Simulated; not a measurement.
Base system: BN (space group P6_3/mmc, No. 194; a = 2.5064 Å, c = 6.6147 Å; layered, stacked along the Cartesian z axis). Axes: x lies along a and z along c of the hexagonal cell.

Method: PBE-D3(BJ) (PAW, no SOC).

Strains are applied to the cell and any free atomic positions relax; under biaxial strain the out-of-plane vector relaxes too.

One change was made to it. Results:

| quantity | base | after |
|---|---|---|
| smallest direct gap | 4.64 eV | 4.82 eV |
| gap character | indirect, k = (0.267, 1/3, 0) in the run's primitive reciprocal basis → M | indirect, between the same k-points as in the base |

### Question
Which change produced these results?
(A) biaxial strain −0.60 %, plane normal [001], relaxed out of plane
(B) biaxial strain −2.40 %, plane normal [001], relaxed out of plane
(C) biaxial strain −3.00 %, plane normal [001], relaxed out of plane
(D) biaxial strain −1.80 %, plane normal [001], relaxed out of plane

### Answer
B, biaxial strain −2.40 %, plane normal [001], relaxed out of plane. For comparison, the smallest direct gap in the other runs: biaxial strain −3.00 %, plane normal [001], relaxed out of plane gives 4.87 eV; biaxial strain −1.80 %, plane normal [001], relaxed out of plane gives 4.78 eV; biaxial strain −0.60 %, plane normal [001], relaxed out of plane gives 4.68 eV.

Whether these cells are dynamically stable was not tested.
